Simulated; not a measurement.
Runs on several systems. Levels: (1) DFT, LDA, plane waves, the program's default PAW files; (2) DFT, PBEsol, plane waves, the program's default PAW files; (3) DFT, r2SCAN, plane waves, the program's default PAW files. Common settings: task = single point, kind of files = paw, scf.occupations.method = fermi_dirac, output.forces = true, binding of workers (--pin) = off, k-point pools (--kpoint-pools) = 1, memory maximum (--max-ram) = 8GiB, accuracy = medium (default), basis.precision = auto (default), scf.eigensolver.kind = auto (default), scf.mixing.algorithm = auto (default), scf.mixing.preconditioner = auto (default), scf.lower_state_search = light (default).

One run each, counts alone.

```csv
no.,system,kind,level,kpoints.mp_grid.grid,hamiltonian.xc,scf.occupations.width,magnetization.spin_polarized,cell edges (Å),k-points after symmetry,bands at the start,electrons,layout,applications of H to a band
1,"Fe2Ge (from the phase in space group 194, mp-20432) (Fe4Ge2), 6 atoms, spin-polarised from a ferromagnetic start (4 μB on Fe)","compound, bulk, spin-polarised",(1),6×6×6,lda,0.05 eV,true,4.1×4.1×5.0,28,65,92,4 threads,93488
2,"Pb7(BrF6)2, atoms displaced (from the phase in space group 174, mp-29927) (F12Br2Pb7), 21 atoms","compound, long cell",(2),2×2×4,pbesol,0.05 eV,not set,10.3×10.3×4.0,12,119,196,4 threads,25582
3,"Au (from the phase in space group 2, mp-1238808), 2 atoms","metal, bulk",(2),8×8×6,pbesol,0.1 eV,not set,2.8×2.8×5.2,196,23,38,4 threads,69173
4,"Cs2TlInCl6, atoms displaced (from the phase in space group 225, mp-1112490) (Cl6InCs2Tl), 10 atoms","compound, bulk",(1),4×4×4,lda,0.05 eV,not set,8.0×8.0×8.0,36,53,86,4 threads,32234
5,"Rb2Mo(OF2)2 (from the phase in space group 40, mp-1209465) (O4F8Rb4Mo2), 18 atoms, spin-polarised from a ferromagnetic start (2 μB on Mo), ending non-magnetic","compound, bulk, spin-polarised",(1),4×4×4,lda,0.05 eV,true,7.2×8.0×8.0,21,92,144,4 threads,108974
6,"Ba2InBrO3, atoms displaced (from the phase in space group 129, mp-555212) (O6Br2In2Ba4), 14 atoms","compound, long cell",(3),4×4×1,r2scan,0.05 eV,not set,4.3×4.3×15.7,10,72,116,4 threads,14552
7,"CsPbCl3, atoms displaced (from the phase in space group 38, mp-1539667) (Cl6Cs2Pb2), 10 atoms","compound, bulk",(3),4×2×2,r2scan,0.05 eV,not set,5.8×7.9×7.9,12,54,88,4 threads,11167
8,"Fe3Si (from the phase in space group 225, mp-2199), 4 atoms, spin-polarised from a ferromagnetic start (4 μB on Fe)","compound, bulk, spin-polarised",(1),6×6×6,lda,0.05 eV,true,4.0×4.0×4.0,16,39,52,4 threads,32362
```

Changes, each made alone in every run:
A. scf.eigensolver.kind: auto (default) → davidson; scf.eigensolver.cushion: auto (default) → true

Problem. For which of these systems does each change cut the applications of H to a band by over a quarter (and by three or more), and for which does it raise them so?

Solution. 
- A helps for no system and costs for 1, 2, 3, 4, 5, 6, 7, 8. Ratios by kind (compound, bulk, spin-polarised: 1.4 to 1.7).

| no. | before | A (ratio) |
|---|---|---|
| 1 | 93488 | 159204 (1.7) |
| 2 | 25582 | 37463 (1.5) |
| 3 | 69173 | 100103 (1.4) |
| 4 | 32234 | 48320 (1.5) |
| 5 | 108974 | 154937 (1.4) |
| 6 | 14552 | 23851 (1.6) |
| 7 | 11167 | 16241 (1.5) |
| 8 | 32362 | 50102 (1.5) |

Pairs with a ratio agree in their result (bars such as 1.0 meV/atom in energy, 10 meV/Å in forces (largest component), 0.020 μB/atom in magnetization, 0.020 μB/atom in absolute magnetization). An iteration's cost differs between solvers, so these counts don't give the time.

Keys are those of the program.
